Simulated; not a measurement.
Take a 10-atom supercell of BaTiO₃ (space group P4mm, No. 99; a = 3.972 Å, c = 4.113 Å) at its relaxed geometry as the base.

Level of theory: DFT with r2SCAN, PAW potentials and a 500 eV plane-wave cutoff, scalar-relativistic without spin-orbit coupling.

For the base:

The distance from the Ti site to be substituted to its single nearest O atom (the short Ti–O bond along c) comes out as 3.44 bohr and the pressure is 0.0 GPa.

Now apply this change: one Ti atom is replaced by Cd, atoms relaxed at fixed cell, starting from a slightly rattled geometry.

Estimate the effect on the distance from the substituted site to that same O atom, pressure and largest displacement of a host atom from its site in the perfect cell.

The distance from the substituted site to that same O atom rises by 0.67 bohr (3.44 bohr → 4.11 bohr), so that it is no longer the nearest: four other O atoms now lie closer to Cd, at 2.07 Å; the pressure goes from zero to 11.7 GPa; the largest displacement of a host atom from its site in the perfect cell is 0.26 Å, measured after taking out the rigid shift of the host atoms' centre of mass.

Other magnetic orders, which the real material may have, were not ruled out. The cell is small, so the values are those of an ordered compound at a high defect concentration; dilute-limit values will differ. A case with no gap was solved on a k-mesh chosen for an insulator, which is coarse for it. Seeded moments were not kept for Cd on a Ti site. No Hubbard U is applied, and correlation can decide whether such a compound is a metal. Spin-polarised in the final run: Cd on a Ti site; the other runs are not. The defect cell is spin-polarised and ends with 0.1 μB.
